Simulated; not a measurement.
This concerns the energy of configuration A over configuration B. The value is E(A) − E(B).

Cell A: a slab of Pt (fcc, Fm-3m) cut along (111), 48 atoms, rectangular cell of 4.81 × 8.34 Å (40.1 Å²), symmetry P1 within 0.02 Å, 14.3 Å thick under 16 Å of vacuum, in-plane vectors held at the crystal's; planes from bottom to top: Pt6 × 4 | H6O4 | H2 | H6O4 | H2, its two faces unlike (dipole correction applied); added, foreign or displaced atoms, above the top plane: two times H2O with no bond to the solid, its nearest contact O···Pt 3.14 Å; two times H2O with no bond to the solid, its nearest contact O···Pt 6.45 Å; two times H2O with no bond to the solid, its nearest contact O···Pt 3.06 Å; two times H2O with no bond to the solid, its nearest contact O···Pt 5.96 Å; spin state with PBE: run without spin, k-point mesh 8×5×1.
```
CELL_PARAMETERS angstrom
      4.81347     0.00000     0.00000
      0.00000     8.33717     0.00000
      0.00000     0.00000    30.69257
ATOMIC_POSITIONS crystal
  Pt 0.89368 0.24339 0.26141
  Pt 0.22797 0.57639 0.33614
  Pt 0.56248 0.90930 0.40959
  Pt 0.89777 0.24124 0.48405
  Pt 0.89357 0.91005 0.26145
  Pt 0.22814 0.24303 0.33616
  Pt 0.56307 0.57569 0.40953
  Pt 0.89756 0.90840 0.48437
  Pt 0.89363 0.57682 0.26134
  Pt 0.22819 0.90974 0.33612
  Pt 0.56244 0.24229 0.40957
  Pt 0.89761 0.57471 0.48461
  Pt 0.39363 0.07682 0.26134
  Pt 0.72819 0.40974 0.33612
  Pt 0.06244 0.74229 0.40957
  Pt 0.39761 0.07471 0.48461
  Pt 0.39368 0.74339 0.26141
  Pt 0.72797 0.07639 0.33614
  Pt 0.06248 0.40930 0.40959
  Pt 0.39777 0.74124 0.48405
  Pt 0.39357 0.41005 0.26145
  Pt 0.72814 0.74303 0.33616
  Pt 0.06307 0.07569 0.40953
  Pt 0.39756 0.40840 0.48437
  H  0.41273 0.78146 0.61669
  H  0.98322 0.55237 0.72564
  H  0.37690 0.90709 0.57935
  H  0.99472 0.44440 0.68487
  H  0.04836 0.68156 0.57879
  H  0.32430 0.66757 0.68160
  H  0.71956 0.68020 0.57524
  H  0.65351 0.67155 0.67650
  H  0.91273 0.28146 0.61669
  H  0.48322 0.05237 0.72564
  H  0.87690 0.40709 0.57935
  H  0.49472 0.94440 0.68487
  H  0.54836 0.18156 0.57879
  H  0.82430 0.16757 0.68160
  H  0.21956 0.18020 0.57524
  H  0.15351 0.17155 0.67650
  O  0.37677 0.78955 0.58536
  O  0.99656 0.55935 0.69416
  O  0.88124 0.61469 0.58369
  O  0.48602 0.73915 0.67775
  O  0.87677 0.28955 0.58536
  O  0.49656 0.05935 0.69416
  O  0.38124 0.11469 0.58369
  O  0.98602 0.23915 0.67775
```

Cell B: a slab of Pt (fcc, Fm-3m) cut along (111), 48 atoms, rectangular cell of 4.81 × 8.34 Å (40.1 Å²), symmetry P1 within 0.02 Å, 13.6 Å thick under 17 Å of vacuum, in-plane vectors held at the crystal's; planes from bottom to top: Pt6 × 4 | H2 | H6O4 | H2 | H6O4, its two faces unlike (dipole correction applied); added, foreign or displaced atoms, above the top plane: two times H2O with no bond to the solid, its nearest contact O···Pt 6.68 Å; two times H2O with no bond to the solid, its nearest contact H···Pt 2.63 Å; two times H2O with no bond to the solid, its nearest contact O···Pt 6.85 Å; two times H2O with no bond to the solid, its nearest contact O···Pt 3.96 Å; spin state with PBE: run without spin, k-point mesh 8×5×1.
```
CELL_PARAMETERS angstrom
      4.81347     0.00000     0.00000
      0.00000     8.33717     0.00000
      0.00000     0.00000    30.69257
ATOMIC_POSITIONS crystal
  Pt 0.82541 0.16666 0.26810
  Pt 0.15890 0.50008 0.34283
  Pt 0.49228 0.83341 0.41622
  Pt 0.82680 0.16681 0.49111
  Pt 0.82533 0.83333 0.26811
  Pt 0.15907 0.16667 0.34284
  Pt 0.49227 0.50006 0.41624
  Pt 0.82515 0.83395 0.49109
  Pt 0.82536 0.50000 0.26810
  Pt 0.15892 0.83330 0.34283
  Pt 0.49233 0.16673 0.41640
  Pt 0.82517 0.49962 0.49109
  Pt 0.32536 0.00000 0.26810
  Pt 0.65892 0.33330 0.34283
  Pt 0.99233 0.66673 0.41640
  Pt 0.32517 0.99962 0.49109
  Pt 0.32541 0.66666 0.26810
  Pt 0.65890 0.00008 0.34283
  Pt 0.99228 0.33341 0.41622
  Pt 0.32680 0.66681 0.49111
  Pt 0.32533 0.33333 0.26811
  Pt 0.65907 0.66667 0.34284
  Pt 0.99227 0.00006 0.41624
  Pt 0.32515 0.33395 0.49109
  H  0.50548 0.84543 0.67099
  H  0.01086 0.64734 0.56106
  H  0.50265 0.96791 0.70920
  H  0.01349 0.53394 0.60121
  H  0.16862 0.74506 0.71162
  H  0.34687 0.75702 0.60488
  H  0.83689 0.74506 0.71185
  H  0.67765 0.75670 0.60539
  H  0.00548 0.34543 0.67099
  H  0.51086 0.14734 0.56106
  H  0.00265 0.46791 0.70920
  H  0.51349 0.03394 0.60121
  H  0.66862 0.24506 0.71162
  H  0.84687 0.25702 0.60488
  H  0.33689 0.24506 0.71185
  H  0.17765 0.25670 0.60539
  O  0.50279 0.85058 0.70303
  O  0.01288 0.64979 0.59304
  O  0.00265 0.67611 0.70852
  O  0.51217 0.82446 0.61040
  O  0.00279 0.35058 0.70303
  O  0.51288 0.14979 0.59304
  O  0.50265 0.17611 0.70852
  O  0.01217 0.32446 0.61040
```

Computed with an electronic-structure code (plane waves, PAW), the program's default PAW set, cutoff 420 eV, 500 eV for r2SCAN. The structures are at rest with PBE+D3(BJ), within the held lattices; other levels are single points on them. Neutral cells; Fermi-Dirac smearing of at most 0.10 eV in the solids, energies taken to zero width. The lattices are those relaxed with PBE+D3(BJ), so at other levels the solids can be strained, which adds to the spread. Larger cells are relaxed from a start prepared with the learned potential CHGNet, on a coarser mesh till forces fall under 0.03 eV/Å, which some starts already meet. A dispersion term (D3(BJ), or D4 for r2SCAN) was computed beside these levels and is taken off wherever the name lacks it. No zero-point or thermal terms. Cells are local rest points, mostly with their start's symmetry. Spin-orbit coupling is left out. No correction for cell size.

Levels: PBE, PBE+D3(BJ), RPBE, r2SCAN, r2SCAN+D4.

### Question
Do the levels agree on which is lower?

### Answer
B: PBE (0.21), PBE+D3(BJ) (0.14), RPBE (0.27); too close to call: r2SCAN (0.00), r2SCAN+D4 (-0.04) (values in eV; within 0.05 eV of zero counts as too close to call). The levels shown span 0.31 eV, from r2SCAN+D4 (-0.04) to RPBE (0.27).

The program is a quantum-chemistry and plane-wave code.
